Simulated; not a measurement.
The parent structure is BaF2 (space group P6_3/mmc, No. 194; a = 4.358 Å, c = 5.996 Å; a cell from a computed database, its experimental status unchecked).

It is then changed as follows: every Ba is replaced by Mg, then cell and atoms are relaxed.

Levels (PAW): PBEsol (420 eV, no SOC); HSE06 (420 eV, spin-orbit coupling left out).

The geometry is relaxed with PBEsol.

- PBEsol lowest conduction level above the VBM at special points: Γ 5.27 eV; A 6.86 eV; M 9.79 eV

Task: What does HSE06 give at this geometry for the lowest conduction level above the VBM at special points?

Result: The lowest conduction level above the VBM at special points becomes Γ 7.59 eV; A 9.17 eV; M 12.21 eV (PBEsol: Γ 5.27 eV; A 6.86 eV; M 9.79 eV).

Single points use the geometry relaxed with PBEsol. HSE06 was sampled on its mesh, a few special points and the semilocal edge points, so its gap is an upper bound. The levels and masses belong to the bands next to the band gap. Whether these cells are dynamically stable was not tested. As relaxed here, MgF2 is a hypothetical phase, not in the database extracts checked. MgF2 changed shape or symmetry markedly on relaxing and may have left the parent's structure type.
